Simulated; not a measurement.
Y: response to strain

The parent structure is Y in the hcp (Mg type) structure (space group P6_3/mmc, No. 194; relaxed with 0.1 eV smearing).

```xyz
2
Lattice="3.6523 0.0000 0.0000 -1.8262 3.1630 0.0000 0.0000 0.0000 5.7029" Properties=species:S:1:pos:R:3 pbc="T T T"
Y      1.8262     1.0543     4.2772
Y      0.0000     2.1087     1.4257
```

Cartesian axes are those of the cell as printed.

Strains are applied to the cell and any free atomic positions relax.

Level of theory: PBE, no spin-orbit coupling.

Candidates:
(a) uniaxial strain ε_zz = +1.50 %
(b) uniaxial strain ε_zz = −0.50 %
(c) uniaxial strain ε_zz = +2.50 %
(d) uniaxial strain ε_zz = −1.00 %

Notes on the quantities. energy relative to the base: free energy F.

Question: Order them by energy relative to the base, lowest first.

Answer: (b) uniaxial strain ε_zz = −0.50 % (+0.2 meV/atom), (d) uniaxial strain ε_zz = −1.00 % (+0.8 meV/atom), (a) uniaxial strain ε_zz = +1.50 % (+1.8 meV/atom), (c) uniaxial strain ε_zz = +2.50 % (+4.8 meV/atom)

Whether these cells are dynamically stable was not tested. The final runs are not spin-polarised.
